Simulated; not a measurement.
## ZnS, response to strain

Start from ZnS in the zinc blende structure (space group F-43m, No. 216; a = 5.4434 Å). Axes: x, y, z lie along the cube axes.

Strains are applied to the cell and any free atomic positions relax.

Level of theory: DFT with PBE, PAW potentials and a 420 eV plane-wave cutoff, no SOC.

Notes on the quantities. energy relative to the base: free energy F.

```tsv
change	energy relative to the base	band gap	shortest interatomic distance
base	0 meV/atom	2.02 eV	2.357 Å
tensor shear ε_xy = +0.29 %	+0.1 meV/atom	2.00 eV	2.356 Å
tensor shear ε_xy = +0.57 %	(withheld)	1.98 eV	2.354 Å
tensor shear ε_xy = +1.43 %	+2.4 meV/atom	1.93 eV	2.350 Å
tensor shear ε_xy = +0.86 %	+0.9 meV/atom	(withheld)	2.353 Å
tensor shear ε_xy = +2.00 %	+4.6 meV/atom	1.89 eV	(withheld)
tensor shear ε_xy = +1.14 %	+1.5 meV/atom	1.95 eV	2.351 Å
tensor shear ε_xy = +1.71 %	+3.4 meV/atom	1.91 eV	2.349 Å
```

### Question
What belongs in the blanks?

### Answer

- tensor shear ε_xy = +0.57 %, energy relative to the base: +0.4 meV/atom
- tensor shear ε_xy = +0.86 %, band gap: 1.97 eV
- tensor shear ε_xy = +2.00 %, shortest interatomic distance: 2.347 Å

Stability against distortions was not tested.
